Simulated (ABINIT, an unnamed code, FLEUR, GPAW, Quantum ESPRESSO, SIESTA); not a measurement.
**One structure in several programs: YMg3 (P6_3/mmc, 8 atoms in the cell)**

Self-consistent single point.

```
CELL_PARAMETERS angstrom
      6.68493     0.00000     0.00000
     -3.34246     5.78932     0.00000
      0.00000     0.00000     5.16703
ATOMIC_POSITIONS crystal
  Y  0.66667 0.33333 0.25000
  Y  0.33333 0.66667 0.75000
  Mg 0.16262 0.32523 0.25000
  Mg 0.83739 0.67477 0.75000
  Mg 0.83739 0.16262 0.75000
  Mg 0.16262 0.83739 0.25000
  Mg 0.67477 0.83739 0.25000
  Mg 0.32523 0.16262 0.75000
```

All programs got the same cell, k-point mesh and kind of occupations (in the unnamed code's words: kpoints.mp_grid.grid = 4 4 5; scf.occupations.method = gaussian; scf.occupations.width = 0.0147 Ry); potentials, basis and cutoffs are each program's usual ones.

| code | model | pressure (GPa) | largest force (eV/Å) | k-points | cutoff |
|---|---|---|---|---|---|
| unnamed code | PBEsol, PAW files made with PBE | -0.91 | 0.033 | 12 | 30.9 Ry |
| Quantum ESPRESSO | PBEsol, GBRV 1.5 ultrasoft (PBESOL) pseudopotentials | -0.93 | 0.033 | 12 | 40 Ry |
| FLEUR | PBEsol, all-electron FLAPW (FLEUR), scalar-relativistic valence | – | 0.031 | 12 | Kmax 3.8 1/bohr |
| SIESTA | GGA PBEsol, numerical atomic orbitals TZP, PseudoDojo PBEsol standard norm-conserving potentials (rewritten from UPF to PSML) | -0.97 | 0.063 | 44 | grid 350 Ry |
| ABINIT | PBEsol, norm-conserving pseudopotentials (PseudoDojo nc-sr-04 PBEsol standard) | -0.89 | 0.028 | 12 | 42 Ha |
| GPAW | PBEsol, GPAW PAW datasets PBEsol (made by gpaw-setup) | -0.92 | 0.032 | 12 | 850 eV |

A dash marks a value that a program does not give, or that is left out as unsure.

The spread over the programs that give each value: pressure within 0.08 GPa; largest force within 0.035 eV/Å.

The starting cell comes from a database of computed structures (which also holds hypothetical and non-ambient phases and stackings), without a prior relaxation at this level.

Why do the programs differ, and what cannot be compared?

Differences of this kind can come from the potentials, where these differ, and from what each basis and cutoff leave unconverged. The zero of total energies and Fermi levels follows the potentials and each program's conventions, so they are not compared here. SIESTA uses small atom-centred bases, whose incompleteness enters pressures, forces and empty levels differently from a plane-wave cutoff. FLEUR treats all electrons, but the usual bases taken here (sphere radii, linearisation, local orbitals, empty states) were not tested for convergence, so the values are no reference for the others. The unnamed code's pressure is given at a fixed set of plane waves, as the other plane-wave codes print theirs. The programs reduce the same mesh by symmetry to different extents, which changes the work and not the result.

Left out of this page: CP2K (unsound by tests on forces, stress, charge or solver warnings); Elk (not drawn, or without a comparable value).

The unnamed code is a quantum-chemistry and plane-wave program.

Keys are those of the unnamed code.
